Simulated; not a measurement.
Given:

```yaml
crystal:
  lattice:
    - [4.48280, 0.00000, 0.00000]
    - [0.00000, 4.48280, 0.00000]
    - [2.24140, -2.24140, 3.16982]
  atoms:
    - { symbol: Mg, position: [0.75000, 0.75000, 0.50000] }
    - { symbol: Mg, position: [0.25000, 0.25000, 0.50000] }
    - { symbol: Si, position: [0.00000, 0.00000, 0.00000] }
```

The cell is taken as given.

Transport runs along the normal of the first two printed cell vectors, the (001) plane of the conventional cell.

No gap correction and no spin-orbit coupling; mid-gap is the computed energy nearest the middle.

Problem. Estimate the band gap and the smallest decay constant κ at mid-gap that the program with r2SCAN returns for this system.

Solution. Gap 0.45 eV on a 10×10×10 mesh; κ = 0.095 1/Å, at the zone centre.
